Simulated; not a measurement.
Start of a relaxation of GaSb/ZnTe (001) superlattice on ZnTe, mixed-cation interfaces in a 1x2 pattern:

```yaml
crystal:
  lattice:
    - [4.36992, 0.00000, 0.00000]
    - [0.00000, 8.73984, 0.00000]
    - [0.00000, 0.00000, 37.28400]
  atoms:
    - { symbol: Zn, position: [0.00000, 0.00000, 0.00000] }
    - { symbol: Ga, position: [0.00000, 0.50000, 0.00000] }
    - { symbol: Sb, position: [0.50000, 0.00000, 0.04189] }
    - { symbol: Sb, position: [0.50000, 0.50000, 0.04189] }
    - { symbol: Ga, position: [0.50000, 0.25000, 0.08379] }
    - { symbol: Ga, position: [0.50000, 0.75000, 0.08379] }
    - { symbol: Sb, position: [0.00000, 0.25000, 0.12568] }
    - { symbol: Sb, position: [0.00000, 0.75000, 0.12568] }
    - { symbol: Ga, position: [0.00000, 0.00000, 0.16758] }
    - { symbol: Ga, position: [0.00000, 0.50000, 0.16758] }
    - { symbol: Sb, position: [0.50000, 0.00000, 0.20947] }
    - { symbol: Sb, position: [0.50000, 0.50000, 0.20947] }
    - { symbol: Ga, position: [0.50000, 0.25000, 0.25137] }
    - { symbol: Ga, position: [0.50000, 0.75000, 0.25137] }
    - { symbol: Sb, position: [0.00000, 0.25000, 0.29326] }
    - { symbol: Sb, position: [0.00000, 0.75000, 0.29326] }
    - { symbol: Ga, position: [0.00000, 0.00000, 0.33516] }
    - { symbol: Ga, position: [0.00000, 0.50000, 0.33516] }
    - { symbol: Sb, position: [0.50000, 0.00000, 0.37705] }
    - { symbol: Sb, position: [0.50000, 0.50000, 0.37705] }
    - { symbol: Ga, position: [0.50000, 0.25000, 0.41895] }
    - { symbol: Ga, position: [0.50000, 0.75000, 0.41895] }
    - { symbol: Sb, position: [0.00000, 0.25000, 0.46084] }
    - { symbol: Sb, position: [0.00000, 0.75000, 0.46084] }
    - { symbol: Zn, position: [0.00000, 0.00000, 0.50274] }
    - { symbol: Ga, position: [0.00000, 0.50000, 0.50274] }
    - { symbol: Te, position: [0.50000, 0.00000, 0.54417] }
    - { symbol: Te, position: [0.50000, 0.50000, 0.54417] }
    - { symbol: Zn, position: [0.50000, 0.25000, 0.58561] }
    - { symbol: Zn, position: [0.50000, 0.75000, 0.58561] }
    - { symbol: Te, position: [0.00000, 0.25000, 0.62705] }
    - { symbol: Te, position: [0.00000, 0.75000, 0.62705] }
    - { symbol: Zn, position: [0.00000, 0.00000, 0.66849] }
    - { symbol: Zn, position: [0.00000, 0.50000, 0.66849] }
    - { symbol: Te, position: [0.50000, 0.00000, 0.70993] }
    - { symbol: Te, position: [0.50000, 0.50000, 0.70993] }
    - { symbol: Zn, position: [0.50000, 0.25000, 0.75137] }
    - { symbol: Zn, position: [0.50000, 0.75000, 0.75137] }
    - { symbol: Te, position: [0.00000, 0.25000, 0.79281] }
    - { symbol: Te, position: [0.00000, 0.75000, 0.79281] }
    - { symbol: Zn, position: [0.00000, 0.00000, 0.83425] }
    - { symbol: Zn, position: [0.00000, 0.50000, 0.83425] }
    - { symbol: Te, position: [0.50000, 0.00000, 0.87568] }
    - { symbol: Te, position: [0.50000, 0.50000, 0.87568] }
    - { symbol: Zn, position: [0.50000, 0.25000, 0.91712] }
    - { symbol: Zn, position: [0.50000, 0.75000, 0.91712] }
    - { symbol: Te, position: [0.00000, 0.25000, 0.95856] }
    - { symbol: Te, position: [0.00000, 0.75000, 0.95856] }
```

Calculation: PBE (plane waves to 420 eV, PAW). Spin–orbit coupling is left out. Its k-point mesh 7×4×1, Fermi–Dirac width 0.01 eV.

Held fixed: cell quantities a, b, angles; free forces relaxed under 0.025 eV/Å.

Problem. What does it relax into, and how much energy is released?

Solution. The energy falls by 0.257 eV, and the end has space group Pmm2, which the start had and the run cannot lower.

```yaml
crystal:
  lattice:
    - [4.36992, 0.00000, 0.00000]
    - [0.00000, 8.73984, 0.00000]
    - [0.00000, 0.00000, 37.29031]
  atoms:
    - { symbol: Zn, position: [0.00000, 0.00000, 0.00373] }
    - { symbol: Ga, position: [0.00000, 0.50000, 0.00191] }
    - { symbol: Sb, position: [0.50000, 0.00000, 0.04137] }
    - { symbol: Sb, position: [0.50000, 0.50000, 0.04324] }
    - { symbol: Ga, position: [0.50000, 0.24265, 0.08408] }
    - { symbol: Ga, position: [0.50000, 0.75735, 0.08408] }
    - { symbol: Sb, position: [0.00000, 0.25166, 0.12596] }
    - { symbol: Sb, position: [0.00000, 0.74834, 0.12596] }
    - { symbol: Ga, position: [0.00000, 0.00000, 0.16736] }
    - { symbol: Ga, position: [0.00000, 0.50000, 0.16812] }
    - { symbol: Sb, position: [0.50000, 0.00000, 0.20929] }
    - { symbol: Sb, position: [0.50000, 0.50000, 0.20993] }
    - { symbol: Ga, position: [0.50000, 0.24902, 0.25143] }
    - { symbol: Ga, position: [0.50000, 0.75098, 0.25143] }
    - { symbol: Sb, position: [0.00000, 0.24890, 0.29326] }
    - { symbol: Sb, position: [0.00000, 0.75110, 0.29326] }
    - { symbol: Ga, position: [0.00000, 0.00000, 0.33556] }
    - { symbol: Ga, position: [0.00000, 0.50000, 0.33465] }
    - { symbol: Sb, position: [0.50000, 0.00000, 0.37748] }
    - { symbol: Sb, position: [0.50000, 0.50000, 0.37629] }
    - { symbol: Ga, position: [0.50000, 0.25311, 0.41874] }
    - { symbol: Ga, position: [0.50000, 0.74689, 0.41874] }
    - { symbol: Sb, position: [0.00000, 0.24162, 0.46051] }
    - { symbol: Sb, position: [0.00000, 0.75838, 0.46051] }
    - { symbol: Zn, position: [0.00000, 0.00000, 0.50269] }
    - { symbol: Ga, position: [0.00000, 0.50000, 0.49723] }
    - { symbol: Te, position: [0.50000, 0.00000, 0.54455] }
    - { symbol: Te, position: [0.50000, 0.50000, 0.54337] }
    - { symbol: Zn, position: [0.50000, 0.24698, 0.58554] }
    - { symbol: Zn, position: [0.50000, 0.75302, 0.58554] }
    - { symbol: Te, position: [0.00000, 0.25208, 0.62699] }
    - { symbol: Te, position: [0.00000, 0.74792, 0.62699] }
    - { symbol: Zn, position: [0.00000, 0.00000, 0.66793] }
    - { symbol: Zn, position: [0.00000, 0.50000, 0.66891] }
    - { symbol: Te, position: [0.50000, 0.00000, 0.70948] }
    - { symbol: Te, position: [0.50000, 0.50000, 0.71030] }
    - { symbol: Zn, position: [0.50000, 0.24875, 0.75128] }
    - { symbol: Zn, position: [0.50000, 0.75125, 0.75128] }
    - { symbol: Te, position: [0.00000, 0.24845, 0.79278] }
    - { symbol: Te, position: [0.00000, 0.75155, 0.79278] }
    - { symbol: Zn, position: [0.00000, 0.00000, 0.83478] }
    - { symbol: Zn, position: [0.00000, 0.50000, 0.83351] }
    - { symbol: Te, position: [0.50000, 0.00000, 0.87650] }
    - { symbol: Te, position: [0.50000, 0.50000, 0.87487] }
    - { symbol: Zn, position: [0.50000, 0.25392, 0.91708] }
    - { symbol: Zn, position: [0.50000, 0.74608, 0.91708] }
    - { symbol: Te, position: [0.00000, 0.24897, 0.95866] }
    - { symbol: Te, position: [0.00000, 0.75103, 0.95866] }
```
